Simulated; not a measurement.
**SiC: biaxial strain −3.50 %, plane normal [001], relaxed out of plane**

Start from SiC (space group P6_3mc, No. 186; a = 3.078 Å, c = 10.077 Å). Axes: x lies along a and z along c of the hexagonal cell.

The change: biaxial strain −3.50 %, plane normal [001], relaxed out of plane (Cartesian); in-plane vectors clamped, the third vector and the atoms free.

The values are results of r2SCAN (PAW, no SOC), earlier PAW set, not measurements. Γ-centred 12×12×4 mesh, Fermi–Dirac width 0.05 eV.

The volume per atom drops by 0.646 Å³ to 9.69 Å³ and the space group remains P6_3mc (No. 186). The shortest interatomic distance shrinks by 0.091 bohr (3.559 bohr → 3.468 bohr) and the pressure (mean of the normal stresses, compression positive) goes from zero to 169.2 kbar. The band gap shrinks by 0.321 eV to 2.27 eV and the gap character remains indirect, Γ → M. The smallest direct gap decreases by 0.17 eV (3.78 eV → 3.61 eV) and the width of the top valence band rises by 0.45 eV, from 2.56 eV to 3.01 eV. The electron mass (principal values) becomes 0.28, 0.32, 0.48 mₑ (at M) (base: 0.28, 0.31, 0.54 mₑ (at M)) and the valence-band top at Γ (three highest levels, from the VBM) goes from 0.00, 0.00, -0.05 eV to 0.00, 0.00, -0.53 eV. The out-of-plane strain amounts to +0.68 % and the ratio −ε⊥/ε∥ amounts to 0.19. The mean in-plane stress (compression positive) is +25.4 GPa.

Final structure (turned so that z lies along the plane normal):

```yaml
crystal:
  lattice:
    - [2.97004, 0.00000, 0.00000]
    - [1.48502, 2.57213, 0.00000]
    - [0.00000, 0.00000, 10.14559]
  atoms:
    - { symbol: Si, position: [0.00000, 0.00000, 0.99909] }
    - { symbol: Si, position: [0.00000, 0.00000, 0.49909] }
    - { symbol: Si, position: [0.66667, 0.66667, 0.74911] }
    - { symbol: Si, position: [0.33333, 0.33333, 0.24911] }
    - { symbol: C, position: [0.00000, 0.00000, 0.81397] }
    - { symbol: C, position: [0.00000, 0.00000, 0.31397] }
    - { symbol: C, position: [0.66667, 0.66667, 0.56347] }
    - { symbol: C, position: [0.33333, 0.33333, 0.06347] }
```

Effective masses come from finite differences of ±0.01 Å⁻¹. No phonon test of stability was made.
